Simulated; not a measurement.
Starting geometry of a relaxation of a model of amorphous Te₆₄, as a machine-learned potential (CHGNet) left it. It is a model cell: composition and starting density were chosen by hand, and all elements were melted together.

```
Te
1.0
   13.42700     0.00000     0.00000
    0.00000    13.42700     0.00000
    0.00000     0.00000    13.42700
Te
64
Cartesian
  0.62112   6.04419   8.24361
  9.17502   2.07466   7.02968
  0.06662   3.43738  11.58309
  9.10038   6.58378   0.64639
 11.41625   9.74748  12.01479
 12.39625  11.11573   2.54404
  6.64871   6.16662   6.90436
  5.09654   2.26903   8.10589
  5.94939   7.51571   0.54406
  8.34367  10.92279   8.98097
 11.58132  11.70750   7.24948
  6.45124   5.16907   3.42883
  6.57219  10.21525   1.08257
 10.12592   4.07707   1.50170
  0.64746   7.65304   4.24930
 13.04950   7.76207  13.27870
  0.08583   0.24476   6.55409
  3.63925   7.59819  12.38639
 12.75343   4.82992   2.24396
  5.33460   0.75155   1.72483
  6.14258  11.18594  11.90154
  0.06325   7.89996  10.48736
  4.83109   0.22050  11.76369
  8.04837   7.90469  10.87299
  5.76716   3.51423   1.08896
  8.63455   1.01159  12.19585
  9.12692   7.67573   6.55846
  9.90421   7.92958   2.96025
 12.47239   1.40461   9.99665
  2.58468  10.86503   0.22764
  7.76050   0.52410   3.10537
 10.08120   6.86556   9.23269
 10.19156  10.76359   0.87034
  8.36435   0.29726   9.09694
  7.45287   2.85841   4.77229
  4.11262   1.08158   5.81899
  9.85305  11.91159   5.04318
  8.17358   3.57053  11.06830
  3.09414   3.10062   1.92820
 12.90031   9.22965   6.28273
  2.99687   7.62480   8.17707
  5.28570   3.93728  10.53911
 10.65843   6.03840   4.87154
  5.67920  12.15833   5.75637
  1.51044  11.13466   9.69566
  0.43512  12.44755  12.86521
  5.75606   7.49049   9.29317
  2.76526   0.16274   9.90578
  1.85376   7.57104   1.77228
  2.95269   4.96395  11.72222
  2.79970   4.59064   5.14179
  1.07373  12.70124   3.92101
  6.75986   9.85508   4.23159
  2.14786  10.15434   7.12074
  5.63643  11.16664   8.41110
  1.37843   1.49950   0.36299
 11.91567   2.59651   7.50509
  2.26056   3.74615   7.75938
  3.21227  11.25768   2.90172
  5.23908   7.59737   4.74679
 10.85216   4.57796  10.83459
 10.75915   1.36131   0.55969
 10.90593   0.54108   3.43425
  0.38607   3.42512   4.38536
```

Calculation: PBE-D3(BJ), scalar-relativistic without spin-orbit coupling, PAW (unnamed code default set, large-core Te) (plane waves to 420 eV). Sampling: one k-point at (1/4, 1/4, 1/4); Fermi-Dirac width 0.05 eV; no spin polarisation. The cell may change its volume, not its shape.

Bonds are counted up to Te-Te 3.31 Å.

What does the relaxation do?

The energy falls by 227 meV/atom in 65 steps, and the largest force component goes from 0.84 to 0.026 eV/Å. The calculation finished and met its thresholds. The volume changes by -14.6 %, to 2066.8 Å³ (the energy change holds a step of up to some meV/atom where a fresh plane-wave basis is taken at the new cell). Stress components of up to 0.3 GPa stay. Mean coordination at one set of cut-offs (metal atoms count anions alone where O, N, F or Cl are present): Te 2.66 to 3.72.

Which 6 atoms move most, and how (Å, apart from the cell's own change and a common shift)?


| atom | dx | dy | dz |
|---|---|---|---|
| Te5 | -1.50 | 1.74 | -0.45 |
| Te60 | -1.58 | 0.75 | -1.17 |
| Te1 | -1.92 | 0.37 | -0.53 |
| Te32 | 0.18 | 1.84 | 0.66 |
| Te12 | -0.25 | 0.42 | 1.75 |
| Te15 | -1.14 | -0.83 | -0.70 |
